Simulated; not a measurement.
## RbBr: band gap against strain

RbBr (rock salt, Fm-3m, 43.201 Å³/atom at rest, cube axes along x, y and z) under a strain ε along a cube axis (axis z), the other axes held. PBE in a plane-wave DFT program (PAW, default set), 420 eV, 8×8×8 Γ-centred mesh, Fermi-Dirac smearing 0.05 eV; ions are relaxed within the symmetry of each cell. Gaps are the smallest over the k-mesh and a band path, without spin-orbit coupling; in all rows the valence edge lies at Γ and the conduction edge at Γ.

Here s stands for strain and Eg for gap.

| strain (%) | gap (eV) |
|---|---|
| -3.00 | ? |
| -1.50 | 4.218 |
| -1.00 | 4.209 |
| -0.50 | 4.200 |
| 0.00 | 4.191 |

Fit Eg against s with a straight line, and predict the withheld value at s = -3.00.

Means: s -0.75000, Eg 4.2045. About the means, the sum of products is -0.022500 and the sum of squares of s is 1.2500; the slope is their ratio. Least squares gives Eg = 4.1910 - 0.01800·s. Residuals (row less fit): 0.0000, 0.0000, 0.0000, 0.0000; standard error 0.0000 (degrees of freedom: 2). Over these rows the gap moves by -1.8 ± 0.03 eV per unit strain. At the withheld row, Eg = 4.1910 - 0.01800 × (-3.0) = 4.2450 eV. The calculation gives 4.242 eV, 0.0030 eV below the prediction (5.9 % of the range of Eg once this value is included). The row lies outside the fitted rows, so this is an extrapolation. The fitted rows scatter only by rounding.

One order more, fitted to all 7 runs of the series, follows each within 0.001, so the miss is the next term of a smooth law. Spin-orbit coupling is left out, which can shift this property for RbBr. Rows are the converged runs of the series near zero and its far end; series whose fitted rows scatter by over a few per cent of the range, as at a crossing or softening among them, aren't shown in this form. Most that stay on the fit to the last digits aren't either.
